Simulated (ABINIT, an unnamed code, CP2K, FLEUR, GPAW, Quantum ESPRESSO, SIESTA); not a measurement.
# One structure in several programs: CaClF (P4/nmm, 6 atoms in the cell)

Self-consistent single point, at a second geometry (lattice scaled by 0.98). First geometry:

```
CaClF
1.0
    3.87066     0.00000     0.00000
    0.00000     3.87066     0.00000
    0.00000     0.00000     6.83236
Ca Cl F
2 2 2
Direct
  0.00000   0.50000   0.80483
  0.50000   0.00000   0.19517
  0.50000   0.00000   0.64510
  0.00000   0.50000   0.35490
  0.50000   0.50000   0.00000
  0.00000   0.00000   0.00000
```

Shared settings, as the unnamed code writes them: kpoints.mp_grid.grid = 7 7 4; scf.occupations.method = fermi_dirac; scf.occupations.width = 0.05 eV. Potentials and cutoffs stand in the table.

| code | model | ΔF from the first geometry (meV/atom) | pressure (GPa) | largest force (eV/Å) | gap on the mesh (eV) | cutoff |
|---|---|---|---|---|---|---|
| unnamed code | LDA (PW92), default PAW files made with PBE | -19.2 | -1.35 | 0.053 | 5.386 | 420 eV |
| FLEUR | LDA (Vosko-Wilk-Nusair), all-electron FLAPW (FLEUR), scalar-relativistic valence | -17.6 | – | 0.025 | 5.399 | Kmax 4 1/bohr |
| GPAW | LDA (Perdew-Wang 92), GPAW PAW datasets LDA (gpaw-data 1.0.1) | -16.6 | – | 0.061 | 5.391 | 900 eV |
| ABINIT | LDA (PW92), norm-conserving pseudopotentials (PseudoDojo nc-sr-04 LDA standard) | -20.0 | -1.16 | 0.049 | 5.389 | 1143 eV |
| Quantum ESPRESSO | LDA (PZ), GBRV 1.5 ultrasoft (LDA) pseudopotentials | -19.2 | -1.18 | 0.053 | 5.385 | 40 Ry |
| CP2K | LDA (Pade form), GPW, DZVP-MOLOPT-SR-GTH basis, GTH-PADE potentials (GTH_POTENTIALS) | -11.2 | 0.48 | 0.179 | 5.681 | grid 550 Ry |
| SIESTA | LDA PW92, numerical atomic orbitals TZP, PseudoDojo LDA standard norm-conserving potentials (rewritten from UPF to PSML) | -10.2 | 0.83 | 0.205 | 6.261 | grid 300 Ry |

Size of the force on each atom (eV/Å): Sizes of forces hide their directions.

```csv
code,Ca1,Ca2,Cl3,Cl4,F5,F6
unnamed code,0.027,0.027,0.053,0.053,0.000,0.000
FLEUR,0.025,0.025,0.021,0.021,0.000,0.000
GPAW,0.012,0.012,0.061,0.061,0.000,0.000
ABINIT,0.045,0.045,0.049,0.049,0.000,0.000
Quantum ESPRESSO,0.021,0.021,0.053,0.053,0.000,0.000
CP2K,0.179,0.179,0.097,0.097,0.000,0.000
SIESTA,0.205,0.205,0.198,0.198,0.000,0.000
```

A dash marks a value that a program does not give, or that is left out as unsure.

Gaps are read on the mesh.

The spread over the programs that give each value: ΔF from the first geometry within 9.8 meV/atom; pressure within 2.18 GPa; largest force within 0.180 eV/Å; gap on the mesh within 0.876 eV.

CP2K and SIESTA use small atom-centred bases, whose incompleteness enters pressures, forces and empty levels differently from a plane-wave cutoff. FLEUR treats all electrons, but the usual bases taken here (sphere radii, linearisation, local orbitals, empty states) were not tested for convergence, so the values are no reference for the others. The unnamed code's pressure is given at a fixed set of plane waves, as the other plane-wave codes print theirs; with its correction for the finite basis it is -1.01 GPa (the shift of 0.35 GPa shows how far the cutoff is from converged). The pressure of GPAW is left out: its cutoff lies under the one at which its stress was checked. The same LDA comes in different parametrisations, which differ slightly. In the pressure, CP2K (by 1.67) and SIESTA (by 2.01) lie more than 1 GPa from the median of the plane-wave programs. In the gap, CP2K (by 0.293) and SIESTA (by 0.874) lie more than 0.12 eV from the median of the plane-wave programs. In the force vectors, CP2K (by 0.203) and SIESTA (by 0.229) lie more than 0.08 eV/Å from the median of the plane-wave programs.

The starting cell comes from a database of computed structures (which also holds hypothetical and non-ambient phases and stackings), without a prior relaxation at this level. Its lattice was rescaled by a random factor within 2.5 % of one. For this run, on top of that: lattice scaled by 0.98.

Keys are those of the unnamed code.
